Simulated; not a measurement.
Pressure series in CsSnI3

Start from CsSnI3 in the cubic perovskite structure (space group Pm-3m, No. 221).

```
CsSnI3
1.0
    6.13043     0.00000     0.00000
    0.00000     6.13043     0.00000
    0.00000     0.00000     6.13043
Cs Sn I
1 1 3
Cartesian
  0.00000   0.00000   0.00000
  3.06521   3.06521   3.06521
  0.00000   3.06521   3.06521
  3.06521   3.06521   0.00000
  3.06521   0.00000   3.06521
```

Cell and atoms are relaxed at each pressure.

Levels (PAW): PBEsol (420 eV, no spin-orbit coupling); r2SCAN (500 eV, without spin-orbit coupling).

Band gaps by level, all at the geometries relaxed with PBEsol:

```json
[
 {"case": "base", "PBEsol": "0.10 eV", "r2SCAN": "0.24 eV"},
 {"case": "pressure −1 GPa", "PBEsol": "0.39 eV", "r2SCAN": "0.55 eV"},
 {"case": "pressure 3 GPa", "PBEsol": "zero", "r2SCAN": "zero"},
 {"case": "pressure 7 GPa", "PBEsol": "zero", "r2SCAN": "zero"},
 {"case": "pressure 15 GPa", "PBEsol": "zero", "r2SCAN": "zero"},
 {"case": "pressure 30 GPa", "PBEsol": "zero", "r2SCAN": "zero"},
 {"case": "pressure 50 GPa", "PBEsol": "zero", "r2SCAN": "zero"},
 {"case": "pressure 75 GPa", "PBEsol": "zero", "r2SCAN": "zero"}
]
```

Single points use the geometry relaxed with PBEsol. Spin-orbit coupling, missing from the scalar runs, can matter with I. Load acts through the strain it causes; cell and atoms are relaxed under it. Whether these cells are dynamically stable was not tested. Competing high-pressure phases were not computed. The final runs are not spin-polarised. Many cubic perovskites are stable only at high temperature; tilts and polar distortions were not tested. The zero or small gap of CsSnI3 can change with the level of theory.
